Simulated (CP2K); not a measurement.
Worked example: self-consistent single point of CdIn₃ (P6_3/mmc, 8 atoms in the cell) in CP2K.

Method: PBEsol, GPW, DZVP-MOLOPT-SR-GTH basis, GTH-PBE potentials (GTH_POTENTIALS) (CP2K 2026.2).

The change in words: lattice scaled by 0.98. Reference geometry:
```yaml
crystal:
  lattice:
    - [6.53558, 0.00000, 0.00000]
    - [-3.26779, 5.65998, 0.00000]
    - [0.00000, 0.00000, 5.54681]
  atoms:
    - { symbol: Cd, position: [0.66667, 0.33333, 0.25000] }
    - { symbol: Cd, position: [0.33333, 0.66667, 0.75000] }
    - { symbol: In, position: [0.33395, 0.16698, 0.75000] }
    - { symbol: In, position: [0.66605, 0.83303, 0.25000] }
    - { symbol: In, position: [0.16698, 0.33395, 0.25000] }
    - { symbol: In, position: [0.83303, 0.66605, 0.75000] }
    - { symbol: In, position: [0.83303, 0.16698, 0.75000] }
    - { symbol: In, position: [0.16698, 0.83303, 0.25000] }
```

Reference input (self-consistent single point, DFT PBEsol, GPW, DZVP-MOLOPT-SR-GTH basis, GTH-PBE potentials (GTH_POTENTIALS)): CUTOFF = 500 Ry; REL_CUTOFF = 50 Ry; SMEAR/METHOD = FERMI_DIRAC; ELECTRONIC_TEMPERATURE = 1578.21 K; KPOINTS/SCHEME = MONKHORST-PACK 3 3 4; GAMMA_CENTERED = T; XC_FUNCTIONAL = PBE:PBESOL; Cd/BASIS_SET = DZVP-MOLOPT-SR-GTH-q12; Cd/POTENTIAL = GTH-PBE-q12; In/BASIS_SET = DZVP-MOLOPT-SR-GTH-q13; In/POTENTIAL = GTH-PBE-q13; METHOD = GPW. This run's input differs from it in these lines:

```diff
@@ -67,4 +67,4 @@
     &CELL
-      ABC 6.53558000 6.53557973 5.54681000
-      ALPHA_BETA_GAMMA 90.00000000 90.00000000 120.00000135
+      ABC 6.40486800 6.40486766 5.43587400
+      ALPHA_BETA_GAMMA 90.00000000 90.00000000 120.00000177
       PERIODIC XYZ
```

Output, abridged:

```
 SCF WAVEFUNCTION OPTIMIZATION

  Step     Update method      Time    Convergence         Total energy    Change
     1 NoMix/Diag. 0.20E+00      -     0.96626815      -429.9544119134 -4.30E+02
     2 Broy./Diag. 0.20E+00      -     0.02809600      -431.9951540642 -2.04E+00
     3 Broy./Diag. 0.20E+00      -     0.12487177      -430.4780853352  1.52E+00
     4 Broy./Diag. 0.20E+00      -     0.00656864      -429.2049225307  1.27E+00
     5 Broy./Diag. 0.20E+00      -     0.01223460      -429.1884710293  1.65E-02
     6 Broy./Diag. 0.20E+00      -     0.00160681      -429.2487795594 -6.03E-02
   [... 6 lines left out ...]
    13 Broy./Diag. 0.20E+00      -     0.00003205      -429.2930266001 -1.02E-04
    14 Broy./Diag. 0.20E+00      -     0.00000098      -429.2930869964 -6.04E-05
    15 Broy./Diag. 0.20E+00      -     0.00000266      -429.2930614513  2.55E-05
    16 Broy./Diag. 0.20E+00      -     0.00000010      -429.2930554955  5.96E-06
  *** SCF run converged in    16 steps ***

  Overlap energy of the core charge distribution:               0.00000000000111
  Self energy of the core charge distribution:               -687.42097560431080
  Core Hamiltonian energy:                                    216.29820538502517
  Hartree energy:                                              98.94984930113867
  Exchange-correlation energy:                                -57.11098550907605
  Electronic entropic energy:                                  -0.00914906834811
  Fermi energy:                                                 0.26585710220312

  Total energy:                                              -429.29305549545495
  Total energy (extrapolated to T->0):                       -429.28848096128087

   [... lines left out ...]

 STRESS| Analytical stress tensor [bar]
 STRESS|                        x                   y                   z
 STRESS|      x        2.42313355903E+04   8.03647795174E-02   3.00874417327E-06
 STRESS|      y        8.03647795174E-02   2.42314179566E+04  -1.17685256858E-06
 STRESS|      z        3.00874417327E-06  -1.17685256858E-06   3.13261467784E+03
 STRESS| 1/3 Trace                                             1.71984560749E+04
```

The run converged in 16 iterations. Against the reference run the free energy goes up by 2.1 meV/atom, the pressure goes from -1.09 to 1.72 GPa and the largest force goes from 0.044 to 0.050 eV/Å.

The starting cell comes from a database of computed structures (which also holds hypothetical and non-ambient phases and stackings), without a prior relaxation at this level. For this run, on top of that: lattice scaled by 0.98. Values carry the incompleteness of an atom-centred basis. The potentials were made for another functional than the one used.

Cost on one core of a shared machine: roughly 2 min.
